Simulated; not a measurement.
Band offset of AlP/GaAs (001) on AlP by the potential line-up, from a (001) superlattice of 6 double layers of AlP and 6 of GaAs (both in the zinc blende type), in-plane lattice that of AlP; the last plane of GaAs is replaced by that of AlP, so both interfaces are alike; the cell holds Al6P7Ga6As5. Offsets are the edge of GaAs less that of AlP.

Values marked by level come from PBE (plane waves to 420 eV, PAW); HSE06 (plane waves to 420 eV, PAW); HSE06 with spin-orbit coupling (plane waves to 420 eV, PAW). Geometries and values that name no level are of the first. Values not marked SOC have no spin–orbit coupling; PBE gaps are too small against experiment. Its k-point mesh 8×8×1, Fermi–Dirac width 0.01 eV. HSE06 ran on meshes of its own (4×4×1, 5×5×4); its edges and gaps are taken over the mesh and over extra points off it, mostly where PBE has its edges.

```tsv
quantity (eV)	AlP	GaAs
valence edge over the bulk's mean potential (HSE06)	2.187	1.718
conduction edge over the same (HSE06)	4.504	2.941
```

The bulk GaAs of the table is strained to the in-plane lattice of AlP, with its height relaxed. In the superlattice the mean electrostatic potential energy in GaAs lies +1.587 eV against that in AlP (PBE).

Problem. Work out the offsets.

Solution. Valence: 1.718 − (2.187) + (+1.587) = +1.118 eV. Conduction: 2.941 − (4.504) + (+1.587) = +0.024 eV, which is too near zero for its sign to be trusted, as HSE06 edges are joined to a PBE line-up.
